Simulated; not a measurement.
A computed series for MgS: response to strain

Consider MgS in the rock salt structure (space group Fm-3m, No. 225; a = 5.2051 Å). Axes: x, y, z lie along the cube axes.

Strains are applied to the cell and any free atomic positions relax; under biaxial strain the out-of-plane vector relaxes too; under stress the whole cell relaxes.

Calculations: r2SCAN/PAW, no SOC, earlier PAW set.

Notes on the quantities. pressure: mean of the normal stresses, compression positive; energy relative to the base: free energy F.

```csv
variant,volume per atom,electron mass,pressure,energy relative to the base,gap character
base,17.63 Å³,"0.51 mₑ along k, 0.30 mₑ across (at X)",0.0 kbar,0 meV/atom,"indirect, Γ → X"
"biaxial strain −4.72 %, plane normal [001], relaxed out of plane",16.48 Å³,"0.50 mₑ along k, 0.32 mₑ across (at X)",72.8 kbar,+51 meV/atom,"indirect, Γ → X"
"biaxial strain −2.20 %, plane normal [001], relaxed out of plane",17.09 Å³,"0.51 mₑ along k, 0.31 mₑ across (at X)",28.8 kbar,+9.9 meV/atom,"indirect, Γ → X"
"biaxial strain +3.66 %, plane normal [001], relaxed out of plane",18.57 Å³,"0.47 mₑ along k, 0.33 mₑ across (at X)",-32.7 kbar,+22 meV/atom,"indirect, Γ → M"
isotropic strain −4.33 %,15.44 Å³,"0.55 mₑ along k, 0.30 mₑ across (at X)",138.4 kbar,+85 meV/atom,"indirect, Γ → X"
isotropic strain +2.22 %,18.83 Å³,"0.52 mₑ along k, 0.30 mₑ across (at X)",-46.0 kbar,+18 meV/atom,"indirect, Γ → X"
uniaxial strain ε_yy = −1.25 %,17.41 Å³,"0.51 mₑ along k, 0.31 mₑ across (at X)",10.6 kbar,+1.4 meV/atom,"indirect, Γ → M"
uniaxial strain ε_zz = +1.04 %,17.81 Å³,"0.51 mₑ along k, 0.31 mₑ across (at X)",-7.9 kbar,+0.9 meV/atom,"indirect, Γ → X"
"uniaxial stress, 8 GPa tension along z",18.99 Å³,"0.46 mₑ along k, 0.34 mₑ across (at X)",–,+69 meV/atom,"indirect, Γ → X"
tensor shear ε_xz = +0.49 %,17.63 Å³,–,0.0 kbar,+0.3 meV/atom,"indirect, Γ → X"
```

Masses are band curvatures over ±0.01 Å⁻¹ around the edge. Along k means along the line from Γ to the band edge. Beyond what the load breaks, stability against distortions was not tested. Labels in the gap column are those of the standard path for the cell's own space group. In the tetragonal cells the cubic cell's three X points split into M (on the tetragonal axis) and X (the other two). The mass column keeps the cubic name X for all three.
